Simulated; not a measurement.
What uniaxial strain ε_yy = −0.15 % does to InAs

The reference is InAs in the zinc blende structure (space group F-43m, No. 216; a = 6.1863 Å). Axes: x, y, z lie along the cube axes.

It is then changed as follows: the cell is compressed by 0.15 % along y with no lateral relaxation, atoms relaxed at fixed cell.

Level of theory: PBE, scalar-relativistic without spin-orbit coupling. Settings: 9×9×9 k-points, 0.05 eV Fermi–Dirac smearing.

The volume per atom drops by 0.04 Å³ to 29.55 Å³ and the space group becomes I-4m2 (No. 119) (base: F-43m (No. 216)). The shortest interatomic distance stays essentially unchanged (2.679 Å against 2.677 Å) and the energy hardly moves. The band gap is still zero and the stress (xx, yy, zz, yz, xz, xy; compression positive) comes out as (0.1, 0.1, 0.1, 0.0, 0.0, 0.0) GPa (rough).

Without a gap, meshes like the base's 9×9×9 leave anisotropic stresses uncertain by several tenths of a GPa, and small strain energies with them. Whether these cells are dynamically stable was not tested. All final runs are without spin polarisation. A zero or small gap of InAs can be the functional's error rather than a property of the material.
